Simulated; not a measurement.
## A short convergence ladder for GeTe (R3m, 2 atoms in the cell)

```
GeTe
1.0
    2.10078     1.21288     3.69006
   -2.10078     1.21288     3.69006
    0.00000    -2.42577     3.69006
Ge Te
1 1
Direct
  0.99675   0.99675   0.99675
  0.52878   0.52878   0.52878
```

Base method: PBE (plane waves, PAW).

Base settings: basis.ecutwfc = 30.9 Ry; kpoints.mp_grid.grid = 7 7 7; hamiltonian.xc = pbe; hamiltonian.pseudopotentials = {kind: paw} (the program's default PAW files); scf.occupations.method = fixed.

**The width of Fermi-Dirac smearing**

In this ladder: scf.occupations.method = fermi_dirac.

The mesh stays at the base's, so the ladder's end is converged at best in this setting alone.

Only quantities that move along the ladder and can be compared are tabulated.

| scf.occupations.width | free energy less the last step's (meV/atom) | pressure (GPa) | largest difference of a force vector from the last step's (eV/Å) |
|---|---|---|---|
| 0.0735 Ry | -686.54 | 3.31 | 0.518 |
| 0.0367 Ry | -101.26 | 0.31 | 0.202 |
| 0.0147 Ry | -3.74 | -0.02 | 0.022 |
| 0.0073 Ry | -0.14 | 0.02 | 0.001 |
| 0.0015 Ry | 0.00 | 0.03 | 0.000 |

Widest scf.occupations.width that holds the pressure within 0.2 GPa of the last step, with all finer ones: 0.0147 Ry; the step before is off by 0.28 GPa.

Widest scf.occupations.width that holds the free energy within 1 meV/atom of the last step, with all finer ones: 0.0073 Ry; the step before is off by 3.7 meV/atom.

Widest scf.occupations.width that holds the forces within 0.01 eV/Å of the last step, with all finer ones: 0.0073 Ry; the step before is off by 0.022 eV/Å.

On the base run: the starting cell comes from a database of computed structures (which also holds hypothetical and non-ambient phases and stackings), without a prior relaxation at this level. Its lattice was rescaled by up to half a per cent. One atom was moved a little off its site on purpose. The program's pressure includes its estimate of the finite-basis (Pulay) stress.

Keys are those of the program.
